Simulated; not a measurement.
Cell and atoms of liquid or glassy (it is in mid-quench) C60N6: The frame is taken from the quench, at a set temperature of 3117 K (mean kinetic temperature of the ramp that ends there 3663 K), run with the CHGNet potential and a short-range wall. N atoms were pushed apart under 1.9 Å during the dynamics, to hinder bonds among them. The volume is set by the preparation, not predicted. It is a model cell: composition and starting density were chosen by hand, and all elements were melted together. Levels lie close to the Fermi energy in this frame, and no moments were tried. The stretch lasted under a few ps.

```
CELL_PARAMETERS angstrom
      8.36113     0.00000     0.00000
      0.00000     8.36113     0.00000
      0.00000     0.00000     8.36113
ATOMIC_POSITIONS crystal
  C  0.91857 0.32526 0.75838
  C  0.37939 0.15658 0.43409
  C  0.54741 0.37107 0.37349
  C  0.69626 0.47953 0.33531
  C  0.09076 0.92111 0.74857
  C  0.38514 0.60350 0.71927
  C  0.82001 0.55268 0.39157
  C  0.59601 0.63602 0.90346
  C  0.48558 0.86340 0.54151
  C  0.64174 0.95945 0.57200
  C  0.08422 0.78685 0.87117
  C  0.99520 0.89220 0.25648
  C  0.15016 0.96054 0.22117
  C  0.33797 0.30447 0.76133
  C  0.54513 0.22295 0.44880
  C  0.16547 0.67124 0.14172
  C  0.42232 0.33307 0.89825
  C  0.26951 0.57873 0.57626
  C  0.65128 0.56220 0.20151
  C  0.92999 0.05768 0.50827
  C  0.89148 0.53557 0.57065
  C  0.66171 0.11402 0.47405
  C  0.19106 0.95659 0.52413
  C  0.22267 0.07756 0.96661
  C  0.87286 0.95740 0.19969
  C  0.18861 0.76804 0.00962
  C  0.26648 0.88852 0.36537
  C  0.12712 0.84725 0.61960
  C  0.24007 0.37321 0.39069
  C  0.31574 0.60119 0.25210
  C  0.00156 0.45505 0.23694
  C  0.20065 0.36073 0.69895
  C  0.09855 0.08682 0.48581
  C  0.21685 0.93859 0.05772
  C  0.82457 0.11403 0.40520
  C  0.69863 0.66820 0.04670
  C  0.10450 0.68981 0.59712
  C  0.13849 0.16927 0.88824
  C  0.03095 0.73641 0.22572
  C  0.07386 0.28064 0.78700
  C  0.90375 0.70096 0.84231
  C  0.94346 0.65159 0.67504
  C  0.21375 0.19702 0.43352
  C  0.80384 0.60434 0.93866
  C  0.68889 0.89931 0.72971
  C  0.47931 0.51774 0.14515
  C  0.27893 0.69210 0.40291
  C  0.21719 0.43057 0.55234
  C  0.40886 0.15855 0.02377
  C  0.93562 0.60896 0.30663
  C  0.86819 0.87086 0.77630
  C  0.94747 0.94440 0.66532
  C  0.77089 0.43827 0.89837
  C  0.44046 0.50302 0.97555
  C  0.52286 0.05364 0.05048
  C  0.49800 0.72632 0.66321
  C  0.58978 0.76172 0.78523
  C  0.38265 0.97920 0.47517
  C  0.77014 0.88951 0.03540
  C  0.37328 0.43199 0.27441
  N  0.35251 0.60198 0.89751
  N  0.97562 0.32471 0.20446
  N  0.85292 0.13187 0.22844
  N  0.86664 0.40168 0.64172
  N  0.79548 0.29585 0.86887
  N  0.57415 0.92653 0.06912
```

Computed with PBE-D3(BJ), scalar-relativistic without spin-orbit coupling (plane waves to 420 eV, PAW). Sampling: one k-point at (1/4, 1/4, 1/4); Fermi-Dirac width 0.1 eV; no spin polarisation. One k-point is coarse where levels lie close to the Fermi energy, as here: forces can move by some tenths of an eV/Å on a denser mesh.

Problem. What static pressure (without the ions' kinetic part) does the frame have on this sampling and cutoff?

Solution. 105.9 kbar

Problem. Which atoms bear the largest forces, and how large is the r.m.s. force component?

Solution. C51 (13.25 eV/Å along [-0.98, -0.13, 0.12]), C25 (11.50 eV/Å along [-0.70, 0.55, -0.45]), C7 (10.92 eV/Å along [0.15, 0.07, 0.99]), C50 (10.72 eV/Å along [0.74, 0.14, -0.65]), C5 (9.73 eV/Å along [0.16, 0.09, 0.98]), C18 (8.91 eV/Å along [-0.03, 1.00, 0.06]), C19 (8.79 eV/Å along [-0.61, 0.04, -0.79]), C39 (8.06 eV/Å along [-0.32, -0.84, 0.44]). The r.m.s. component is 3.42 eV/Å.
